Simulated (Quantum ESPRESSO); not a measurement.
Quantum ESPRESSO run on ZrSiS (P4/nmm, 6 atoms in the cell): self-consistent single point.

Method: PBEsol, PseudoDojo standard norm-conserving (PBESOL) pseudopotentials (plane waves; Quantum ESPRESSO).

The change in words: lattice scaled by 0.98. Reference geometry:
```
ZrSiS
1.0
    3.55425     0.00000     0.00000
    0.00000     3.55425     0.00000
    0.00000     0.00000     8.11759
Zr Si S
2 2 2
Direct
  0.00000   0.50000   0.73083
  0.50000   0.00000   0.26917
  0.00000   0.00000   0.00000
  0.50000   0.50000   0.00000
  0.50000   0.00000   0.62254
  0.00000   0.50000   0.37746
```

Reference input (self-consistent single point, DFT, PBEsol, plane waves, PseudoDojo standard norm-conserving (PBESOL) pseudopotentials): ecutwfc = 70 Ry; occupations = smearing; smearing = fermi-dirac; degauss = 0.0073499 Ry; potentials = {Zr: Zr.upf, Si: Si.upf, S: S.upf}; K_POINTS = automatic 6 6 3 0 0 0; conv_thr = 1e-10 Ry. This run's input differs from it in these lines:

```diff
@@ -25,8 +25,8 @@
 ATOMIC_POSITIONS angstrom
-Zr    0.00000000    1.77712500    5.93257830
-Zr    1.77712500    0.00000000    2.18501170
+Zr    0.00000000    1.74158250    5.81392659
+Zr    1.74158250    0.00000000    2.14131141
 Si    0.00000000    0.00000000    0.00000000
-Si    1.77712500    1.77712500    0.00000000
-S     1.77712500    0.00000000    5.05352448
-S     0.00000000    1.77712500    3.06406552
+Si    1.74158250    1.74158250    0.00000000
+S     1.74158250    0.00000000    4.95245386
+S     0.00000000    1.74158250    3.00278414
 K_POINTS automatic
@@ -34,5 +34,5 @@
 CELL_PARAMETERS angstrom
-   3.55425000     0.00000000     0.00000000
-   0.00000000     3.55425000     0.00000000
-   0.00000000     0.00000000     8.11759000
+   3.48316500     0.00000000     0.00000000
+   0.00000000     3.48316500     0.00000000
+   0.00000000     0.00000000     7.95523800
```

Output, abridged:

```
     Self-consistent Calculation

     iteration #  1     ecut=    70.00 Ry     beta= 0.70

     Threshold (ethr) on eigenvalues was too large:
     Diagonalizing with lowered threshold

     total energy              =    -263.85200537 Ry
     estimated scf accuracy    <       0.22971806 Ry

     iteration #  2     ecut=    70.00 Ry     beta= 0.70

     total energy              =    -263.68421086 Ry
     estimated scf accuracy    <       1.86395782 Ry

     iteration #  3     ecut=    70.00 Ry     beta= 0.70

     total energy              =    -263.96343802 Ry
     estimated scf accuracy    <       0.03073842 Ry

   [... 7 blocks of this kind left out ...]

     iteration # 11     ecut=    70.00 Ry     beta= 0.70

     total energy              =    -263.97036296 Ry
     estimated scf accuracy    <          5.8E-10 Ry

     iteration # 12     ecut=    70.00 Ry     beta= 0.70
     End of self-consistent calculation

     the Fermi energy is    13.4668 ev

!    total energy              =    -263.97036296 Ry
     estimated scf accuracy    <          1.1E-11 Ry
     smearing contrib. (-TS)   =      -0.00217653 Ry
     internal energy E=F+TS    =    -263.96818643 Ry

     convergence has been achieved in  12 iterations

     Forces acting on atoms (cartesian axes, Ry/au):

     atom    1 type  1   force =     0.00000000    0.00000000   -0.00929756
     atom    2 type  1   force =     0.00000000    0.00000000    0.00929756
     atom    3 type  2   force =     0.00000000    0.00000000    0.00000000
     atom    4 type  2   force =     0.00000000    0.00000000    0.00000000
     atom    5 type  3   force =     0.00000000    0.00000000   -0.00574982
     atom    6 type  3   force =     0.00000000    0.00000000    0.00574982

     Total force =     0.015460     Total SCF correction =     0.000016

          total   stress  (Ry/bohr**3)                   (kbar)     P=       48.76
   0.00033625   0.00000000   0.00000000           49.46        0.00        0.00
   0.00000000   0.00033625   0.00000000            0.00       49.46        0.00
   0.00000000   0.00000000   0.00032192            0.00        0.00       47.36

   JOB DONE.
```

The run converged in 12 iterations. Against the reference run the free energy goes up by 1.7 meV/atom, the pressure goes from -3.89 to 4.88 GPa and the largest force goes from 0.055 to 0.239 eV/Å.

The starting cell comes from a database of computed structures (which also holds hypothetical and non-ambient phases and stackings), without a prior relaxation at this level. For this run, on top of that: lattice scaled by 0.98. With a pressure of about 5 GPa the cell is away from its equilibrium volume at this level.

Cost on one core of a shared machine: roughly 40 s.
